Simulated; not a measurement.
Data:

```
CELL_PARAMETERS angstrom
      3.75126     0.00000     0.00000
      0.00000     3.75126     0.00000
      0.00000     0.00000     5.83329
ATOMIC_POSITIONS crystal
  Cu 0.50000 0.50000 0.00000
  Cu 0.00000 0.00000 0.00000
  Cu 0.50000 0.00000 0.29754
  Cu 0.00000 0.50000 0.70246
  As 0.50000 0.00000 0.70946
  As 0.00000 0.50000 0.29054
```

Level of theory: PBEsol, DFPT electron-phonon coupling, linearised Boltzmann equation (plane waves, PAW, scalar-relativistic). How the cell was made: relaxed with this functional, without spin-orbit coupling.

### Question
What phonon-limited resistivity does this give at 300 K?

### Answer
12.2 (x), 12.2 (y), 15.8 (z) μΩ·cm.

### Question
How long is the mean free path there?

### Answer
8.2 (x), 8.2 (y), 8.0 (z) nm, weighted by the current that each state carries. Wires not much wider than this gain resistivity from their walls.

A metal at this level (no band gap). Only scattering by harmonic phonons is included (no impurities, grain boundaries, electron-electron scattering or thermal expansion). Spin-orbit coupling is left out. The squared frequency of the phonon mode least converged on the k mesh is uncertain by 16 %. The run warned that the eigensolver left some states short of its tolerance. Halving the electron mesh (24x24x16) moves the resistivity by up to 8 % at 300 K, the mean free path by up to 1 %. Smearing 0.20 eV; phonons on a 4x4x3 q mesh, which this run doesn't test.

Formula and space group known from diffraction (Crystallography Open Database), not checked to be the room-temperature form: Cu2As (P4/nmm).
